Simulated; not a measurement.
System: Ti-vacancy pair (Ti on one host Nb site, one Nb site vacant) in bcc Nb (neutral cell). Computed with PBE, PAW (plane waves to 420 eV).

Settings: 36 host sites (3×3×2 cubic cells; along the short axis the vacancy after jump B lies midway between the Ti atom and its periodic image, so B's barrier may carry a cell-size error), the relaxed PBE lattice, a 2×2×3 k-point mesh shifted by half a step, smearing 0.10 eV, spin-restricted, no image-charge correction. Static, classical nuclei. Forms of the defect that were not tried may lie lower.

Barriers: single points on a 3×3×4 k-point mesh shifted by half a step at the bands' geometries (they differ from the bands' own by up to 0.12 eV, and are uncertain by about as much).

A. the Ti atom itself jumps into the vacancy (Ti-vacancy distance between ideal sites 2.87 Å throughout); the atom moves 2.52 Å along (0.43, 0.43, 0.46) of the unit cell; the moving atom starts with neighbours Nb at 2.85, 2 Nb at 2.88, 2 Nb at 2.92, Nb at 2.94, Nb at 2.97, 2 Nb at 3.12, Nb at 3.21, 2 Nb at 3.40, Nb at 3.42 Å and ends with Nb at 2.85, 2 Nb at 2.88, 2 Nb at 2.92, Nb at 2.94, Nb at 2.97, 2 Nb at 3.12, Nb at 3.21, 2 Nb at 3.40, Nb at 3.42 Å; saddle order not checked, on a symmetry element.
B. one Nb atom jumps into the vacancy from a nearby Nb site (Ti-vacancy distance between ideal sites 2.87 → 3.31 Å); the atom moves 2.69 Å along (0.47, 0.47, -0.47) of the unit cell; the moving atom starts with neighbours Nb at 2.77, Nb at 2.81, 3 Nb at 2.89, Nb at 2.89, Nb at 2.93, 2 Nb at 3.25, 2 Nb at 3.34; Ti at 3.21 Å, its periodic image at 3.42 Å and ends with 2 Nb at 2.86, 2 Nb at 2.87, Nb at 2.89, Nb at 2.97, 3 Nb at 3.19, 2 Nb at 3.37, Nb at 3.43; Ti at 2.83 Å; saddle order not checked, on a symmetry element.

A band can be held on a symmetry element, so unchecked saddle points there may be too high.

Task: Rank these by forward barrier (lowest first), as PBE, PAW gives it.

Result: A (0.48 eV), B (0.62 eV)
